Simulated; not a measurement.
The reference is Na2S in the anti-fluorite structure (space group Fm-3m, No. 225).

```xyz
3
Lattice="0.0000 3.2507 3.2507 3.2507 0.0000 3.2507 3.2507 3.2507 0.0000" Properties=species:S:1:pos:R:3 pbc="T T T"
Na     1.6253     1.6253     1.6253
Na     4.8760     4.8760     4.8760
S      0.0000     0.0000     0.0000
```

Cartesian axes are those of the cell as printed.

Method: PBEsol/PAW, spin-orbit coupling left out.

Modification: an isotropic linear strain of −1.00 %, atoms relaxed at fixed cell.

Q: Predict the stress tensor and what it implies for the stiffness.

A: Stress of the strained cell less that of the base (GPa, compression positive):
```
   0.95    0.00    0.00
   0.00    0.95    0.00
   0.00    0.00    0.95
```

Then B = −ΔP/(ΔV/V₀) with ΔV/V₀ = -0.0297 gives secant stiffness values (nonlinear terms included at this strain): B ≈ 32 GPa.

Whether these cells are dynamically stable was not tested.
